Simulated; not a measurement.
## The (111) surface of fcc Ir in its 1x1 cell, outermost plane spacing 2.23 Å in the ideal cut

Method: PBE (plane waves to 420 eV, PAW).

Model: 12-atom slab, 24.6 Å thick at the start, 16x16x1 mesh, Fermi-Dirac 0.1 eV, dipole correction, all atoms relaxed; held to the start's symmetry, so lower structures may exist; no spin, no spin-orbit, no U.

| Property | Result |
|---|---|
| surface energy (mean of both faces) | 2.29 J/m^2 |
| surface energy before relaxation | 2.32 J/m² |
| work function of the top face | 5.49 eV |
| energy released by relaxation | 0.025 eV |
| cost | around 2.7 core-minutes (rough) |
